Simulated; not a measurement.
The parent structure is NaNbO3 in the cubic perovskite structure (space group Pm-3m, No. 221; a = 3.948 Å; a model cell).

Method: DFT with r2SCAN, PAW potentials and a 500 eV plane-wave cutoff, no spin-orbit coupling.

For the base:

* **Volume per atom**: 12.31 Å³
* **Smallest direct gap**: 2.88 eV

Now apply this change: hydrostatic tension (pressure −2 GPa).

Question: What does the calculation give for the volume per atom and smallest direct gap after the change?

Answer: The volume per atom goes up by 0.13 Å³ (12.31 Å³ → 12.44 Å³); the smallest direct gap falls by 0.02 eV (2.88 eV → 2.86 eV).

Load acts through the strain it causes; cell and atoms are relaxed under it. No phonon test of stability was made. Many cubic perovskites are stable only at high temperature; tilts and polar distortions were not tested.
